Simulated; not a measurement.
Data:

```xyz
5
Lattice="5.7770 0.0000 0.0000 2.8885 5.0030 0.0000 2.8885 -1.6677 2.2567" Properties=species:S:1:pos:R:3 pbc="T T T"
K      0.0000     0.0000     0.0000
Ta     2.8885     1.6677     1.1284
O      2.8885     0.0000     0.0000
O      1.4442     2.5015     0.0000
O      4.3327     2.5015     0.0000
```

No spin polarisation.

Calculations: PBEsol (PAW; 420 eV plane waves; spin-orbit coupling left out). Γ-centred 8×8×8 mesh, Fermi–Dirac width 0.05 eV.

Task: Predict the gap character, smallest direct gap and hole mass.

Result: 
```json
{
 "gap_character": "indirect, T → Γ",
 "smallest_direct_gap": "2.48 eV",
 "hole_mass": "2.3 mₑ out of plane, 1.3 mₑ in plane (at T)"
}
```

Spin-orbit coupling, missing from the scalar runs, can matter with Ta. The cells carry an imposed strain or load. Effective masses come from finite differences of ±0.01 Å⁻¹. Stability against distortions was not tested. The cell was made from KTaO3 in the cubic perovskite structure (space group Pm-3m, No. 221) by this change: biaxial strain +2.50 %, plane normal [111], relaxed out of plane.
